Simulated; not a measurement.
How the smallest direct gap on the k points sampled of KNbO3 (R3m, No. 160, 5 atoms in the cell; start mp-7375; the low-temperature rhombohedral phase, while at room temperature KNbO3 is orthorhombic) moves with the method

No measured value is used here.

```csv
level (code),value (eV)
dielectric-dependent PBEsol hybrid,4.59
HSE06,4.51
PBE0,?
r²SCAN0,5.57
```

Task: Complete the blanks.

Result: 
- PBE0, value (eV): 5.25

At these levels the smallest gap is indirect and lower: dielectric-dependent PBEsol hybrid 3.65, HSE06 3.55, PBE0 4.30, r²SCAN0 4.60 eV. Computed values are for a static lattice. Spin–orbit coupling is included only where a level's name says +SOC; with heavier elements it mostly lowers gaps and can invert bands.  Values are at the PBEsol cell. Cutoffs differ between the levels. The program's density-functional and Hartree–Fock values are scalar-relativistic unless marked +SOC, with PAW data made under PBE.

A start named mp-… is a Materials Project structure.
